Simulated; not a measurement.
Take Al3Ni (space group Pnma, No. 62; non-magnetic; a cell from a computed database, its experimental status unchecked) as the base.

```
CELL_PARAMETERS angstrom
      6.58310     0.00000     0.00000
      0.00000     7.31684     0.00000
      0.00000     0.00000     4.76910
ATOMIC_POSITIONS crystal
  Al 0.00976 0.25000 0.91480
  Al 0.99024 0.75000 0.08520
  Al 0.49024 0.75000 0.41480
  Al 0.50976 0.25000 0.58520
  Al 0.17121 0.44380 0.36560
  Al 0.82879 0.55620 0.63440
  Al 0.32879 0.55620 0.86560
  Al 0.67121 0.44380 0.13440
  Al 0.67121 0.05620 0.13440
  Al 0.32879 0.94380 0.86560
  Al 0.82879 0.94380 0.63440
  Al 0.17121 0.05620 0.36560
  Ni 0.87068 0.25000 0.44281
  Ni 0.12932 0.75000 0.55719
  Ni 0.62932 0.75000 0.94281
  Ni 0.37068 0.25000 0.05719
```

Cartesian axes are those of the cell as printed.

Level of theory: PBEsol, PAW, cutoff 420 eV, no SOC.

For the base:

| Property | Value |
|---|---|
| Pressure | 0.0 GPa |
| Shortest interatomic distance | 2.429 Å |
| Band gap | zero |

Modification: uniaxial strain ε_xx = +1.29 %, all other strain components held at zero; the atoms relax in the strained cell.

### Question
What does the calculation give for the pressure, energy relative to the base, shortest interatomic distance and band gap after the change?

### Answer
The pressure (mean of the normal stresses, compression positive) goes from zero to -1.5 GPa; the energy rises by 1.4 meV/atom; the shortest interatomic distance goes up by 0.009 Å to 2.438 Å; the band gap is still zero.

Without a gap, meshes like the base's 6×5×8 leave anisotropic stresses uncertain by several tenths of a GPa, and small strain energies with them. Stability against distortions was not tested. Seeded moments were not kept for the base. All final runs are without spin polarisation.
